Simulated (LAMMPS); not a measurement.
LAMMPS 22 Jul 2025, classical MD, EAM (Cu_mishin1.eam.alloy): Cu, 32000 atoms.

```
Property                                                                                          Result
-----------------------------------------------  -------------------------------------------------------
task                                                                                             MD, nve
potential                                                                      EAM, Cu_mishin1.eam.alloy
copies of the repeat unit                                                                       20×20×20
shape (slab and sphere leave vacuum in the box)                                                     bulk
temperature                                                                                        800 K
steps                                                                                               2000
timestep                                                                                            2 fs
neighbor skin                                                                                        2 Å
neigh_modify                                                                   every 1 delay 0 check yes
thermo                                                                                               100
-sf                                                                                                  omp
newton                                                                                      on (default)
atom_modify sort (bins of 2 Å where set)                                                  1000 (default)
comm_style                                                                               brick (default)
box                                                                                 72.3 × 72.3 × 72.3 Å
start                                                    generated fcc lattice, warmed in an untimed run
compared values                                  energy and forces of the first step, drift over the run
```

Hardware: AMD EPYC (Zen 5), 96 cores on 1 socket, no SMT, 12 L3 cache groups.

Run on 1 rank × 32 threads, it takes 4.8 s from launch to exit:

```bash
# ahead of the timed run: OMP_NUM_THREADS=1 mpirun -np 48 lmp -in in.warm -log none -nocite
OMP_NUM_THREADS=32 mpirun -np 1 lmp -sf omp -pk omp 32 -in in.lmp -log log.lammps -nocite
```

From its output:

```
  using 32 OpenMP thread(s) per MPI task
  1 by 1 by 1 MPI processor grid
  32000 atoms
  master list distance cutoff = 7.50679
  ghost atom cutoff = 7.50679
Per MPI rank memory allocation (min/avg/max) = 86.38 | 86.38 | 86.38 Mbytes
3198.0% CPU use with 1 MPI tasks x 32 OpenMP threads
...
Loop time of 4.15278 on 32 procs for 2000 steps with 32000 atoms

Performance: 83.221 ns/day, 0.288 hours/ns, 481.605 timesteps/s, 15.411 Matom-step/s
3198.0% CPU use with 1 MPI tasks x 32 OpenMP threads

MPI task timing breakdown:
Section |  min time  |  avg time  |  max time  |%varavg| %total
---------------------------------------------------------------
Pair    | 3.0671     | 3.0671     | 3.0671     |   0.0 | 73.86
Neigh   | 0.077078   | 0.077078   | 0.077078   |   0.0 |  1.86
Comm    | 0.26851    | 0.26851    | 0.26851    |   0.0 |  6.47
Output  | 0.0022735  | 0.0022735  | 0.0022735  |   0.0 |  0.05
Modify  | 0.66352    | 0.66352    | 0.66352    |   0.0 | 15.98
Other   |            | 0.07432    |            |       |  1.79

Nlocal:          32000 ave       32000 max       32000 min
Histogram: 1 0 0 0 0 0 0 0 0 0
Nghost:          26680 ave       26680 max       26680 min
Histogram: 1 0 0 0 0 0 0 0 0 0
Neighs:    2.33779e+06 ave 2.33779e+06 max 2.33779e+06 min
Histogram: 1 0 0 0 0 0 0 0 0 0

Total # of neighbors = 2337787
Ave neighs/atom = 73.055844
Neighbor list builds = 41
Dangerous builds = 0
```

Each time is the median wall time of two to five repeats, run one at a time on the otherwise empty machine; start-up is included. Processes are pinned to neighbouring cores unless said otherwise. Build: conda-forge: Open MPI, OPENMP and OPT packages, FFTW. Other compilers and libraries give other times. Scratch files lie in a memory file system. A preparatory run goes ahead and isn't timed.

Problem. Read the timing block: which change would cut the largest part, on the same cores and with the result kept within 1.0 meV/atom in energy, 10 meV/Å in forces on 48 atoms, 0.20 meV an atom in drift of the total energy?

Solution. The largest part is pair forces (Pair), 73.86 % of the loop time. One change that relieves it (others may too): going from 1 rank × 32 threads to 32 ranks with suffix = omp kept, one of the fastest of the measured ones that keep the result: 4.8 s to 2.8 s (1.7× as fast). The largest move is in pair forces (Pair): 3.1 s to 1.9 s. As resolved by the program: grid of ranks 1 by 1 by 1 against 2 by 4 by 4. These two results differ by: energy equal as printed, forces on 48 atoms equal as printed, drift of the total energy equal as printed. Others tried: 16 ranks × 2 threads, suffix = omp (2.9 s); 8 ranks × 4 threads, suffix = omp (2.9 s); 32 ranks without the omp suffix (3.0 s); 4 ranks × 8 threads, suffix = omp (3.1 s).
